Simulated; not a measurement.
Base system: NbN in the rock salt structure (space group Fm-3m, No. 225; a = 4.422 Å; relaxed with 0.1 eV smearing). Axes: x, y, z lie along the cube axes.

The values are results of PBE (PAW, scalar-relativistic without spin-orbit coupling), not measurements.

Now apply this change: an isotropic linear strain of −2.43 %, atoms relaxed at fixed cell.

Stress of the strained cell less that of the base (GPa, compression positive):
```
   26.6     0.0     0.0
    0.0    26.6     0.0
    0.0     0.0    26.6
```

Task: Which secant stiffness values (nonlinear terms included at this strain) does this give?

Result: With tension counted positive, B = −ΔP/(ΔV/V₀) with ΔV/V₀ = -0.0711: B ≈ 370 GPa.

As a check, the harmonic strain energy ½ V₀ σ:ε is 65 meV/atom; the computed energy rise is 60 meV/atom.

No symmetry-breaking start was tried, so stability is untested.
